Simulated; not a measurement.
Take ZrO2 in the anatase structure (space group I4_1/amd, No. 141; a = 3.998 Å, c = 10.654 Å; a cell from a computed database, its experimental status unchecked) as the base.

All numbers come from PBEsol (PAW; 420 eV plane waves; scalar-relativistic without spin-orbit coupling), earlier PAW set.

For the base:

The gap between the host's bands is 3.91 eV.

Modification: hole doping at 5.0×10^21 cm⁻³ (0.426 per primitive cell of two formula units), with a uniform compensating background, the atoms relaxed at fixed cell, and a 300 K Fermi–Dirac width.

**Question.** Estimate the effect on the Fermi level from band edge.

**Answer.** The Fermi level relative to the doped band's edge (positive inside the band; to 0.05 eV) amounts to +0.10 eV.

**Question.** What happens to the gap between the host's bands?

**Answer.** The gap between the host's bands rises by 0.199 eV (3.91 eV → 4.10 eV).

Charged cell with a jellium background: band edges are those of the host's band count, energies are not comparable with the neutral cell, and many-body gap narrowing is missing. The runs are not spin-polarised, so magnetism of the holes was not tested, nor was stability against distortions. This is not the structure that ZrO2 has at room temperature and ambient pressure.
